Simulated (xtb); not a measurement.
xtb 6.7.1, GFN2-xTB: Nb(NMe)(OiPr)(NMe2)2 (C[N]=[Nb]([O]C(C)C)([N](C)C)[N](C)C), 35 atoms. The geometry is a generated start, not checked to be a minimum at this level.

```json
{
  "method": "GFN2-xTB",
  "--acc": "1 (default)",
  "--etemp (K)": "300 (default)",
  "detailed input (--input)": "none: ANC optimiser, Lindh (1995) Hessian, microcycle=20, maxdispl=1.0, hlow=0.01 (default)",
  "basis_functions": "80",
  "valence_electrons": "80"
}
```

Charge 0 and multiplicity 1 are set for this test and not shown to be the ground state.

The structure is relaxed from this start with --opt LEVEL for the levels crude, sloppy, loose, lax, normal, tight, vtight, extreme, once each. Up to the end of the extreme run atoms move by at most 2.6 Å along an axis.

Question: Choose the cheapest level whose final energy lies within 5 meV of that of extreme.

Answer: normal: 97 cycles against 152, ending 1.3 meV above.

```tsv
level	cycles	energy above the extreme run (meV)	gradient norm (eV/Å)
crude	1	84	0.19
sloppy	1	84	0.19
loose	1	84	0.19
lax	22	63	0.023
normal	97	1.3	0.025
tight	108	0.66	0.011
vtight	122	0.33	0.0029
extreme	152	—	0.0016
```
